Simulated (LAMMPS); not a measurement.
LAMMPS 22 Jul 2025, classical MD, Born-Mayer-Huggins in the Tosi-Fumi form: NaCl, 5832 atoms.

```
Item                                                                                            Result
-----------------------------------------------  -----------------------------------------------------
task                                                                                           MD, nve
potential                                                     Born-Mayer-Huggins in the Tosi-Fumi form
copies of the repeat unit                                                                        9×9×9
shape (slab and sphere leave vacuum in the box)                                                   bulk
steps                                                                                              200
timestep                                                                                          2 fs
neighbor skin                                                                                      2 Å
neigh_modify                                                                 every 1 delay 0 check yes
thermo                                                                                              50
kspace_style                                                                                      pppm
pair cutoff                                                                                       10 Å
newton                                                                                    on (default)
atom_modify sort (bins of 2 Å where set)                                                1000 (default)
comm_style                                                                             brick (default)
box                                                                               50.8 × 50.8 × 50.8 Å
start                                            generated rock salt lattice, warmed in an untimed run
```

All runs start from one configuration, warmed at this fixed volume for 1000 steps under a thermostat at 100 K. The reference run has a mean temperature of 99.9 K and a mean pressure of 0.0 GPa.

Yardstick: the run with kspace_accuracy = 1e-08, kspace_modify order 7, which is not proven converged either. One run each, on a shared machine, so no times are given.

Measured:

```json
[
 {"setting": "the reference", "k-space grid": "108×108×108", "energy against the reference": "—", "difference in forces on 48 atoms (largest component)": "—"},
 {"setting": "kspace_accuracy = 1e-06, kspace_modify order 5 diff ik (default)", "k-space grid": "80×80×80", "energy against the reference": "+0.0024 meV/atom", "difference in forces on 48 atoms (largest component)": "0.011 meV/Å"},
 {"setting": "kspace_accuracy = 1e-05, kspace_modify order 5 diff ik (default)", "k-space grid": "48×48×48", "energy against the reference": "+0.011 meV/atom", "difference in forces on 48 atoms (largest component)": "0.082 meV/Å"},
 {"setting": "kspace_accuracy = 0.001, kspace_modify order 5 diff ik (default)", "k-space grid": "18×18×18", "energy against the reference": "−2.5 meV/atom", "difference in forces on 48 atoms (largest component)": "4.8 meV/Å"},
 {"setting": "kspace_accuracy = 0.01, kspace_modify order 5 diff ik (default)", "k-space grid": "12×12×12", "energy against the reference": "−22 meV/atom", "difference in forces on 48 atoms (largest component)": "21 meV/Å"},
 {"setting": "kspace_accuracy = 0.1, kspace_modify order 5 diff ik (default)", "k-space grid": "3×3×3", "energy against the reference": "−1400 meV/atom", "difference in forces on 48 atoms (largest component)": "260 meV/Å"}
]
```

Problem. How far does the result lie from the reference with kspace_accuracy = 0.0001, kspace_modify order 5 diff ik (default)?

Solution. k-space grid: 30×30×30; energy against the reference: −0.042 meV/atom; difference in forces on 48 atoms (largest component): 0.58 meV/Å. Total energies are compared; such shifts often cancel in part in energy differences. Energies and forces are those of the first step; by LAMMPS's own estimate the reference reaches a relative force accuracy of 1e-07.
